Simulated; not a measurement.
ZnS (P3m1, No. 156, 40 atoms in the cell; start mp-557062; a measured phase of this formula has another space group)

Calculation: PBEsol (PAW).

Settings: plane-wave cutoff 520 eV, 12×12×1 k mesh (along the axes of the cell as run), Fermi–Dirac smearing 0.01 eV, scalar-relativistic PAW data made under PBE.

Cell (relaxed at this level):

Space group P3m1 (No. 156); a = b = 3.786 Å, c = 61.909 Å, α = β = 90.00°, γ = 120.00°

```tsv
atom	site	symmetry	x	y	z
Zn	1b	3m.	0.3333	0.6667	0.9500
Zn	1a	3m.	0.0000	0.0000	0.1500
Zn	1c	3m.	0.6667	0.3333	0.4000
Zn	1c	3m.	0.6667	0.3333	0.9001
Zn	1a	3m.	0.0000	0.0000	0.8500
Zn	1c	3m.	0.6667	0.3333	0.6999
Zn	1c	3m.	0.6667	0.3333	0.1000
Zn	1c	3m.	0.6667	0.3333	0.5500
Zn	1a	3m.	0.0000	0.0000	0.6500
Zn	1b	3m.	0.3333	0.6667	0.0501
Zn	1a	3m.	0.0000	0.0000	0.0000
Zn	1a	3m.	0.0000	0.0000	0.4500
Zn	1b	3m.	0.3333	0.6667	0.1999
Zn	1b	3m.	0.3333	0.6667	0.3000
Zn	1b	3m.	0.3333	0.6667	0.5000
Zn	1a	3m.	0.0000	0.0000	0.3500
Zn	1c	3m.	0.6667	0.3333	0.2500
Zn	1b	3m.	0.3333	0.6667	0.6000
Zn	1c	3m.	0.6667	0.3333	0.8000
Zn	1b	3m.	0.3333	0.6667	0.7500
S	1c	3m.	0.6667	0.3333	0.5875
S	1c	3m.	0.6667	0.3333	0.1375
S	1b	3m.	0.3333	0.6667	0.6375
S	1c	3m.	0.6667	0.3333	0.8375
S	1b	3m.	0.3333	0.6667	0.3375
S	1b	3m.	0.3333	0.6667	0.9875
S	1b	3m.	0.3333	0.6667	0.0875
S	1b	3m.	0.3333	0.6667	0.2374
S	1c	3m.	0.6667	0.3333	0.7374
S	1c	3m.	0.6667	0.3333	0.9375
S	1a	3m.	0.0000	0.0000	0.8876
S	1c	3m.	0.6667	0.3333	0.4375
S	1c	3m.	0.6667	0.3333	0.2875
S	1a	3m.	0.0000	0.0000	0.4875
S	1b	3m.	0.3333	0.6667	0.7875
S	1a	3m.	0.0000	0.0000	0.3874
S	1a	3m.	0.0000	0.0000	0.0376
S	1a	3m.	0.0000	0.0000	0.1875
S	1b	3m.	0.3333	0.6667	0.5374
S	1a	3m.	0.0000	0.0000	0.6875
```

- band gap: 2.11 eV (direct)

A start named mp-… is a Materials Project structure, which need not be a measured phase.
